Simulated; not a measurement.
# hcp Ru (1 0 0) on germanium (0 0 1), half a monolayer of Se at both interfaces (film strained to the substrate, started from cuts of the bulks and a machine-learned relaxation; slabs Ge24 and Ru24Se2, which can lie off the formulas)

A periodic stack without vacuum, hcp Ru (1 0 0) on germanium (0 0 1), half a monolayer of Se at both interfaces (film strained to the substrate, started from cuts of the bulks and a machine-learned relaxation; slabs Ge24 and Ru24Se2, which can lie off the formulas): substrate slab Ge24, film Ru24Se2, surface cells [[-2, 0], [-1, -1]] and [[3, 0], [0, 1]], film strained by -5.1 and -0.2 %, outermost planes Ge/Ge and Ru/Ru as cut, which need not be the usual terminations and can put a slab off its formula.

The start was prepared with a machine-learned potential, and the result is one local minimum, with the in-plane cell held and forces under 0.04 eV/Å; the film can end far from its bulk form.

The numbers are results of PBE (plane waves to 420 eV, PAW), not measurements. No spin–orbit coupling; the runs are not spin-polarised; PBE gaps are too small against experiment. Its k-point mesh 3×6×1, Fermi–Dirac width 0.05 eV.

| Quantity | Result |
|---|---|
| interface area | 33.2 Å² |
| period | 27.92 Å |
| heights between the nearest atoms of the two slabs at the two interfaces | -0.04 and -0.12 Å |
| Ge–Ru contacts across the interfaces within 1.22 times the sum of covalent radii | 24, mean 2.62 Å |
| Ge–Se contacts across the interfaces within 1.22 times the sum of covalent radii | 3, mean 2.68 Å |

```
CELL_PARAMETERS angstrom
      8.14314     0.00083    -0.28054
      0.00033     4.07284     0.04116
     -1.79508    -0.36348    27.99461
ATOMIC_POSITIONS crystal
  Ge 0.57800 0.14109 0.04356
  Ge 0.88920 0.11381 0.04547
  Ge 0.68348 0.59333 0.97551
  Ge 0.01732 0.55993 0.97974
  Ge 0.77277 0.62930 0.14687
  Ge 0.27178 0.62892 0.14144
  Ge 0.51213 0.63828 0.09200
  Ge 0.99788 0.61878 0.09198
  Ge 0.55461 0.12974 0.24703
  Ge 0.05720 0.13259 0.24776
  Ge 0.78978 0.12996 0.19748
  Ge 0.28713 0.13011 0.19432
  Ge 0.84013 0.63197 0.35198
  Ge 0.34165 0.63256 0.34909
  Ge 0.57413 0.63090 0.29861
  Ge 0.07270 0.63317 0.29944
  Ge 0.62134 0.13273 0.45534
  Ge 0.13389 0.13739 0.45360
  Ge 0.85955 0.13274 0.40484
  Ge 0.35982 0.13349 0.39973
  Ge 0.72305 0.10717 0.56715
  Ge 0.39048 0.13410 0.56921
  Ge 0.54200 0.63196 0.50188
  Ge 0.23087 0.63901 0.50170
  Ru 0.42574 0.15409 0.65747
  Ru 0.75940 0.14907 0.65801
  Ru 0.09043 0.14335 0.65671
  Ru 0.58396 0.60128 0.59807
  Ru 0.90938 0.64676 0.61260
  Ru 0.23309 0.64850 0.59719
  Ru 0.45691 0.14591 0.75078
  Ru 0.79225 0.15644 0.75201
  Ru 0.12462 0.15237 0.75077
  Ru 0.27805 0.64974 0.70030
  Ru 0.60255 0.64608 0.70032
  Ru 0.94198 0.63710 0.70126
  Ru 0.15763 0.13583 0.84460
  Ru 0.49350 0.14669 0.84529
  Ru 0.81963 0.14393 0.84536
  Ru 0.30485 0.65468 0.79462
  Ru 0.64064 0.64647 0.79521
  Ru 0.97225 0.66413 0.79498
  Ru 0.86717 0.04817 0.95043
  Ru 0.18369 0.15568 0.93416
  Ru 0.52288 0.09728 0.94739
  Ru 0.00684 0.65670 0.88800
  Ru 0.33462 0.65242 0.88981
  Ru 0.66747 0.66679 0.88761
  Se 0.03969 0.15878 0.56765
  Se 0.32788 0.69477 0.97987
```
